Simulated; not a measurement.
Generalised stacking-fault line: ZnS (wurtzite, the less common polytype), prismatic {10-10} plane, cut in the gap of 1.11 Å between SZn and SZn layers, slip along 1/3<11-20>

Level of theory: PBE (plane waves to 420 eV, PAW).

One fault in a tilted periodic cell of 12 layers (19.979 Å high, held); atoms relax along the normal alone, which with the held height raises the peaks somewhat. Slip vector 3.845 Å long. k-points: Γ-centred 7×4×2 mesh; occupations: Fermi-Dirac, 0.050 eV; spin polarisation not allowed. Spin-orbit coupling is left out.

(fraction of slip, γ (mJ/m²)): (0.000, 0); (0.083, 293); (0.167, 720); (0.250, 999); (0.333, 1160); (0.417, 1245); (0.500, 1271); (0.583, 1245); (0.667, 1160); (0.750, 999); (0.833, 720); (0.917, 293)

```
Property                                                                                            Result
--------------------------------------------------------------------------  ------------------------------
highest fault energy on the line                                            1270 mJ/m² at 0.50 of the slip
inner minima (faults that can rest on this line)                               none on the points computed
steepest rise (ideal shear stress of rigid slip, from neighbouring points)                          13 GPa
pressure of the held cell at the peak                                                             3.26 GPa
```
